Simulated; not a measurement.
**How a calculation on Cs₂LiBiI₆ (Fm-3m, 10 atoms in the cell) responds to its settings**

```xyz
10
Lattice="0.0000 6.1059 6.1059 6.1059 0.0000 6.1059 6.1059 6.1059 0.0000" Properties=species:S:1:pos:R:3 pbc="T T T"
Cs     9.1588     9.1588     9.1588
Cs     3.0529     3.0529     3.0529
Li     6.1059     6.1059     6.1059
Bi     0.0000     0.0000     0.0000
I      3.0924     6.1059     6.1059
I      9.1193     6.1059     6.1059
I      6.1059     3.0924     6.1059
I      6.1059     9.1193     6.1059
I      6.1059     6.1059     3.0924
I      6.1059     6.1059     9.1193
```

Base run A: LDA (PW92), default PAW files made with PBE, self-consistent single point.

Its settings: basis.ecutwfc = 420 eV; kpoints.mp_grid.grid = 4 4 4; hamiltonian.xc = lda; hamiltonian.pseudopotentials = {kind: paw} (the program's default PAW files); scf.occupations.method = fixed.

The starting cell comes from a database of computed structures (which also holds hypothetical and non-ambient phases and stackings), without a prior relaxation at this level. Spin-orbit coupling is off. The program's pressure includes its estimate of the finite-basis (Pulay) stress.

In some runs the Pulay estimate is large (up to 3 GPa), a sign of a cutoff far from converged.

Runs B, C, G sample the zone with one or two k-points, far too few for so small a cell.

Run A gave: pressure (GPa) -2.00; largest force (eV/Å) 0.131; gap on the mesh (eV) 1.805; k-points 8.

Runs:
- B: kpoints.mp_grid.grid: 4 4 4 → 1 1 1; hamiltonian.xc: lda → hse06 [HSE06]
- C: kpoints.mp_grid.grid: 4 4 4 → 1 1 1; hamiltonian.xc: lda → pbesol [PBEsol]
- D: kpoints.mp_grid.grid: 4 4 4 → 2 2 2; hamiltonian.xc: lda → hse06 [HSE06]
- E: kpoints.mp_grid.grid: 4 4 4 → 2 2 2; hamiltonian.xc: lda → pbesol [PBEsol]
- F: kpoints.mp_grid.grid: 4 4 4 → 3 3 3; hamiltonian.xc: lda → pbesol [PBEsol]
- G: kpoints.mp_grid.grid: 4 4 4 → 1 1 1; hamiltonian.xc: lda → pbe0 [PBE0]
- H: kpoints.mp_grid.grid: 4 4 4 → 2 2 2; hamiltonian.xc: lda → pbe0 [PBE0]
- I: basis.ecutwfc: 420 eV → 295 eV; kpoints.mp_grid.grid: 4 4 4 → 2 2 2; hamiltonian.xc: lda → hse06 [HSE06]
- J: kpoints.mp_grid.grid: 4 4 4 → 2 2 2; hamiltonian.xc: lda → b3lyp [B3LYP]
- K: kpoints.mp_grid.grid: 4 4 4 → 2 2 2; hamiltonian.xc: lda → hse06; hamiltonian.dispersion: default → d3bj [HSE06-D3BJ]

Q: What does run H change against A?

A: The pressure goes from -2.00 to -0.35 GPa, the largest force goes from 0.131 to 0.163 eV/Å and the gap on the mesh goes from 1.805 to 3.419 eV.

Q: What does run G change against A?

A: The pressure goes from -2.00 to 2.53 GPa, the largest force goes from 0.131 to 0.487 eV/Å and the gap on the mesh goes from 1.805 to 3.902 eV.

| run | pressure (GPa) | largest force (eV/Å) | gap on the mesh (eV) | k-points |
|---|---|---|---|---|
| A | -2.00 | 0.131 | 1.805 | 8 |
| B | 2.56 | 0.488 | 3.168 | 1 |
| C | 2.13 | 0.474 | 2.142 | 1 |
| D | -0.32 | 0.163 | 2.732 | 3 |
| E | -0.97 | 0.135 | 1.845 | 3 |
| F | -1.11 | 0.106 | 1.979 | 4 |
| G | 2.53 | 0.487 | 3.902 | 1 |
| H | -0.35 | 0.163 | 3.419 | 3 |
| I | -0.34 | 0.165 | 2.737 | 3 |
| J | 0.79 | 0.013 | 3.124 | 3 |
| K | -1.49 | 0.160 | 2.732 | 3 |

Left out of this page: 1 run of the series unsound by tests on forces, stress, charge or solver warnings.

Keys are those of the program.
